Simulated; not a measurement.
Start from SbSI (space group Pnma, No. 62; a = 8.460 Å, b = 4.037 Å, c = 10.187 Å). Axes: x, y, z lie along a, b, c of the conventional cell.

All numbers come from DFT with PBEsol, PAW potentials and a 420 eV plane-wave cutoff, no SOC, earlier PAW set.

Perturbation: the cell is scaled by 0.9805 in all directions; the atoms relax in the strained cell.

Task: Predict the stress tensor and what it implies for the stiffness.

Result: Stress of the strained cell less that of the base (GPa, compression positive):
```
   1.21    0.00    0.00
   0.00    2.02    0.00
   0.00    0.00    1.23
```

Then B = −ΔP/(ΔV/V₀) with ΔV/V₀ = -0.0574 gives secant stiffness values (nonlinear terms included at this strain): B (at held cell shape, above the free-shape value) ≈ 26 GPa.

As a check, the harmonic strain energy −½ V₀ Δσ:ε is 7.9 meV/atom; the computed energy rise is 7.0 meV/atom.

Whether these cells are dynamically stable was not tested. The base started in Pna2_1 and relaxed to Pnma at this level.
